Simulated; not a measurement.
The (211) surface of alpha tin in its 1x1 cell, outermost plane spacing 1.36 Å in the ideal cut

All values below come from PBE (plane waves to 420 eV, PAW).

Set-up: 16 atoms, 9.5 Å thick at the start (thin: gaps and levels are the slab's own); mesh 8x4x1; 0.1 eV smearing; dipole correction on; all atoms relaxed; symmetry of the start imposed; no spin, no spin-orbit, no U.

The surface energy (mean of both faces) is 0.65 J/m² and the surface energy before relaxation is 0.77 J/m². The work function of the top face is 4.34 eV. The energy released by relaxation comes out as 0.83 eV. The cost is about 30 core-minutes (a rough figure).
